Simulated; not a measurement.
Base system: AgI in the rock salt structure (space group Fm-3m, No. 225; a = 6.031 Å; a model cell, its experimental status unchecked).

It is then changed as follows: a hydrostatic pressure of 0.3 GPa.

Levels (PAW): PBE-D3(BJ) (420 eV, without spin-orbit coupling); HSE06 (420 eV, no SOC); PBE+SOC (420 eV, with spin-orbit coupling).

At the geometry relaxed with PBE-D3(BJ), these levels gave the following band gaps, in shuffled order: (a) 0.54 eV, (b) 1.66 eV, (c) 0.29 eV.

### Question
Match each gap to its level.

### Answer
(a) PBE-D3(BJ); (b) HSE06; (c) PBE+SOC.

Single points use the geometry relaxed with PBE-D3(BJ). HSE06 gaps are upper bounds (no full band path). The spin-orbit shifts are approximate. Spin-orbit coupling, missing from the scalar runs, can matter with I. Load acts through the strain it causes; cell and atoms are relaxed under it. No phonon test of stability was made. The base started in Pnma and relaxed to Fm-3m at this level. This is not the structure that AgI has at room temperature and ambient pressure. The zero or small gap of AgI under pressure 0.3 GPa can change with the level of theory.
